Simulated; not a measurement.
Step 2 of the relaxation of B on the Si site + O vacancy in alpha quartz, charge 0: positions (Å) and forces (eV/Å). Calculation: PBE, PAW (plane waves to 420 eV). 2×2×2 Γ-centred k-points, spin-polarised from a moment of 1 μB. The relaxation began from the geometry relaxed at the charge before, with small random moves.

```
71
Lattice="10.0423 0.0000 0.0000 -5.0211 8.6968 0.0000 0.0000 0.0000 11.0190" Properties=species:S:1:pos:R:3:forces:R:3 pbc="T T T"
B     -1.6474     2.3328     2.1290    0.3858    0.6240    0.1004
Si     2.3281     0.0318     3.6088    0.2619   -0.4421   -0.2868
Si     2.3159     2.5662    -0.9042    0.1391    0.4217    0.0837
O     -0.8840     3.3501     2.6552    0.1492    0.2376    0.3514
O      1.4590     1.1367     4.3639   -0.5400    0.7864    0.6638
O      0.7839     3.6361     4.7726   -0.0266    0.3173    0.0234
O      3.2890     0.7494     2.5020    0.1455   -0.1043    0.0466
O      3.0170     2.5741     0.5377    0.3370   -0.1720    0.7516
Si    -1.2411     2.0658     7.3715    0.0066    0.0447   -0.1208
Si     2.5013    -0.2067     9.0655   -0.1951    0.5452   -0.1766
Si     1.2458     2.2822     5.5128    0.2778   -0.5618   -0.2270
O     -1.0115     3.1098     8.5980   -0.0746   -0.0371   -0.0784
O      0.1594     1.7672     6.5998   -0.1832   -0.0139    0.0320
O      1.7297     1.1271     9.6790   -0.1790   -0.8356   -0.0885
O      1.1511     3.6803    10.0954   -0.1737    0.0360   -0.0209
O      3.4228     0.4296     7.8478   -0.0479   -0.3410    0.0392
O      2.6432     2.5493     6.3436   -0.2330    0.1471   -0.4851
Si    -3.6783     6.4468     1.8051    0.0751   -0.0645   -0.3271
Si    -0.0848     4.4059     3.6339   -0.0880   -0.8956   -1.0710
Si    -1.1036     6.5437     0.0452    0.0342    0.1296   -0.1727
O     -3.6942     7.7115     2.8176    0.1156    0.0873    0.3063
O     -2.1877     6.1948     1.1967   -0.1837   -0.0624    0.2403
O     -1.1630     5.3752     4.3461   -0.0497    0.1775    0.0569
O     -1.8360     7.9179     4.7302   -0.0047   -0.0252   -0.1932
O      0.9557     5.2259     2.6719   -0.4342   -0.6378    0.7298
O      0.3211     6.9164     0.7174    0.1039    0.0115    0.1347
Si    -3.8581     6.2969     7.3405    0.0336   -0.1414    0.1589
Si    -0.0478     4.2890     9.1551    0.1300   -0.0041    0.3467
Si    -1.3601     6.5473     5.4582   -0.2698    0.1654    0.2947
O     -3.5924     7.4168     8.5045   -0.0826   -0.0162   -0.0505
O     -2.4587     6.0098     6.5552    0.1339    0.0189   -0.1359
O     -0.9538     5.2729    10.0673   -0.0380   -0.0575   -0.1418
O     -1.5817     7.8424    10.1996    0.1707   -0.0958    0.2074
O      0.6727     5.0483     7.9169   -0.0168    0.0407   -0.0902
O      0.0306     6.9348     6.2015    0.1375   -0.0464   -0.0233
Si     3.9312     2.0788     1.8349   -0.5380    0.0985   -0.7352
Si     7.3195     0.1991     3.7898    0.9495   -0.1484   -0.6173
Si     6.4912     2.1792     0.1067   -0.6081   -0.5861   -0.0254
O      3.9601     3.2812     2.9225    0.0354    0.1709    0.1964
O      5.4135     1.7509     1.2702    0.2104    0.0305   -0.0769
O      6.3165     1.1021     4.6746   -0.2934    0.1784    0.1313
O      5.8045     3.7176     4.8120    0.0529    0.0376   -0.0654
O      8.2284     1.1625     2.8079   -0.4624   -0.4826    0.4373
O      7.8675     2.5328     0.8650    0.4544    0.0805    0.1869
Si     3.7173     1.9551     7.3828    0.0899    0.1953    0.5500
Si     7.4276    -0.1057     9.1356   -0.1715   -0.0494    0.6047
Si     6.2778     2.4105     5.6426   -0.1690    0.0646    0.3920
O      3.6389     2.9466     8.8785   -0.0680   -0.1134   -0.1464
O      5.2360     2.1357     6.8898    0.2540   -0.1629   -0.3493
O      6.5993     0.9495    10.0688    0.3405   -0.3502   -0.1594
O      5.9531     3.4457    10.2575    0.1884    0.3748    0.1834
O      8.2398     0.6654     7.9689    0.1497    0.0404   -0.1476
O      7.7347     2.6959     6.3016    0.1150   -0.0530   -0.0052
Si     1.3755     6.5686     1.9129    0.2487    0.4690   -0.6686
Si     4.8855     4.4063     3.6543   -0.0344    0.0479   -0.0625
Si     3.8753     6.5571     0.0098    0.0367   -0.7690    0.2434
O      1.4248     7.8304     2.9326   -0.0591    0.1155    0.1546
O      2.8472     6.3435     1.2461   -0.0451    0.0635    0.0851
O      3.9117     5.5230     4.3212    0.0104   -0.0706   -0.0709
O      3.3498     8.0881     4.7497   -0.2044    0.1282   -0.0707
O      5.8827     5.0811     2.5506   -0.0337    0.0409    0.0666
O      5.3722     6.8210     0.5668    0.0926    0.0108    0.1134
Si     1.1605     6.4558     7.2662   -0.0155   -0.1208   -0.0852
Si     4.8752     4.1928     9.3183   -0.1144   -0.1852   -0.3839
Si     3.7199     6.6742     5.4578    0.0469   -0.0440    0.0227
O      1.3419     7.5686     8.4384    0.0819    0.1320    0.1095
O      2.5648     6.1947     6.4950   -0.0994    0.0085   -0.0031
O      3.8868     5.1710    10.1372    0.0017    0.2818    0.2233
O      3.4674     7.7595    10.0679   -0.5029    0.9469   -0.6881
O      5.5872     4.9229     8.0496    0.2275    0.2464   -0.1242
O      5.0997     6.8730     6.2873    0.0159    0.1362   -0.0928
```

The cell's energy here lies 1.77 eV above the relaxed end, reached after 14 steps.
